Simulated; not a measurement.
A geometry from early in the relaxation of the (0001) surface of TiB2 in its 1x1 cell (cut with top plane Ti, bottom plane 2 B), outermost plane spacing 1.61 Å in the ideal cut.

```
CELL_PARAMETERS angstrom
      3.03224     0.00000     0.00000
     -1.51612     2.62600     0.00000
      0.00000     0.00000    34.00000
ATOMIC_POSITIONS crystal
  B  0.33333 0.66666 0.23931
  B  0.66667 0.33333 0.23931
  Ti 0.00000 0.00000 0.28671
  B  0.33333 0.66666 0.33410
  B  0.66667 0.33333 0.33410
  Ti 0.00000 0.00000 0.38150
  B  0.33333 0.66666 0.42890
  B  0.66667 0.33333 0.42890
  Ti 0.00000 0.00000 0.47630
  B  0.33333 0.66666 0.52370
  B  0.66667 0.33333 0.52370
  Ti 0.00000 0.00000 0.57110
  B  0.33333 0.66666 0.61850
  B  0.66667 0.33333 0.61850
  Ti 0.00000 0.00000 0.66590
  B  0.33333 0.66666 0.71329
  B  0.66667 0.33333 0.71329
  Ti 0.00000 0.00000 0.76069
```

Slab: 18 atoms, B12Ti6, 17.7 Å thick at the start; k 14x14x1, smearing 0.1 eV, dipole-corrected; one frame; held to the start's symmetry, so lower structures may exist; no spin, no spin-orbit, no U.

Which of the free atoms feel forces over three tenths of the largest in PBE, and what are they?



| atom | Fx (eV/Å) | Fy | Fz |
|---|---|---|---|
| Ti3 | 0.00 | 0.00 | -1.05 |
| Ti18 | 0.00 | 0.00 | -0.76 |
| B1 | 0.00 | 0.00 | 0.46 |
| B2 | 0.00 | 0.00 | 0.46 |
| B16 | 0.00 | 0.00 | 0.38 |
| B17 | 0.00 | 0.00 | 0.38 |
